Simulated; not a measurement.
Effective masses and thermopower of PbI2 (R-3m)

```xyz
3
Lattice="2.2141 1.2783 6.8314 -2.2141 1.2783 6.8314 0.0000 -2.5566 6.8314" Properties=species:S:1:pos:R:3 pbc="T T T"
Pb     0.0000     0.0000     0.0000
I      0.0000     0.0000    15.5589
I      0.0000     0.0000     4.9353
```

The numbers are results of PBEsol+D3BJ with spin-orbit coupling, rigid bands (plane waves, PAW), not measurements. Cell: cell and atoms relaxed with PBEsol+d3bj.

band gap: 1.18 eV
electron conductivity mass (300 K, dilute): 0.23 (x), 0.23 (y), 2.0 (z) mₑ
hole conductivity mass (300 K, dilute): 0.39 (x), 0.39 (y), 0.46 (z) mₑ
effective density of states N_c (300 K): 7.0e18 cm⁻³
effective density of states N_v (300 K): 6.0e18 cm⁻³
density-of-states mass, electrons: 0.43 mₑ
density-of-states mass, holes: 0.39 mₑ
Seebeck coefficient, n-type 1e19 cm⁻³, 300 K: -191 μV/K
best n-type power factor at 300 K for τ = 10 fs (best axis; densities from 1e16 to 1e21 cm⁻³ tried, whether or not they can be reached): 6.4 μW/(cm·K²) at 1e20 cm⁻³
Seebeck coefficient, p-type 1e19 cm⁻³, 300 K: 182 μV/K

Rigid bands; masses and Seebeck coefficients take one relaxation time τ for all states and one kind of carrier; polarons and phonon drag are left out. Geometry: cell and atoms relaxed with PBEsol+D3(BJ).

Formula and space group known from diffraction (Crystallography Open Database), not checked to be the room-temperature form: PbI2 (R-3m). PBEsol with a dispersion correction tends to overbind, so the cell can be several per cent short, in bad cases over ten, which usually narrows a gap: PbI2 (R-3m).
